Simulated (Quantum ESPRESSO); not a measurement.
## Convergence test for a (001) slab of Tc (cut from a parent of space group no. 194; 6 atoms in the cell)

```xyz
6
Lattice="2.7366 0.0000 0.0000 -1.3683 2.3699 0.0000 0.0000 0.0000 20.9873" Properties=species:S:1:pos:R:3 pbc="T T T"
Tc    -0.1007     1.5645     4.9036
Tc     1.4023     0.7602     7.1267
Tc    -0.1101     1.5995     9.5454
Tc     1.3854     0.7452    11.4981
Tc     0.1110     1.6239    13.7894
Tc     1.4169     0.8166    16.0987
```

Method of the run: PBE, SSSP 1.1.2 efficiency (PBE) pseudopotentials (plane waves; Quantum ESPRESSO).

The starting cell comes from a database of computed structures (which also holds hypothetical and non-ambient phases and stackings), without a prior relaxation at this level. The slab is cut from that crystal, and its faces are unrelaxed. Its atoms were displaced at random. Spin polarisation is off. In the base run, forces exceed 1 eV/Å.

Held fixed: ecutwfc = 60 Ry; occupations = smearing; smearing = methfessel-paxton; degauss = 0.0099958 Ry; mixing_mode = local-TF; potentials = {Tc: Tc_ONCV_PBE-1.0.oncvpsp.upf}; conv_thr = 1e-11 Ry; mixing_beta = 0.2.

ΔF is the free energy per atom less that of the last row (automatic 8 8 1 0 0 0).

```
K_POINTS               ΔF (meV/atom)  largest force (eV/Å)  k-points  plane waves
---------------------  -------------  --------------------  --------  -----------
automatic 1 1 1 0 0 0          389.7                13.504         1         7225
automatic 3 3 1 0 0 0          350.9                 2.816         5         7229
automatic 4 4 1 0 0 0          -12.4                 2.303        10         7247
automatic 5 5 1 0 0 0          -15.6                 2.664        13         7255
automatic 6 6 1 0 0 0           21.6                 2.532        20         7257
automatic 7 7 1 0 0 0          -19.4                 2.810        25         7273
automatic 8 8 1 0 0 0           0.00                 2.737        34         7249
```

Largest force within 0.02 eV/Å of the last row: only the last setting itself: the one before it still differs by 0.072 eV/Å, so the series does not show convergence to this tolerance.

Energy within 10 meV/atom of the last row: only the last setting itself: the one before it still differs by 19 meV/atom, so the series does not show convergence to this tolerance.
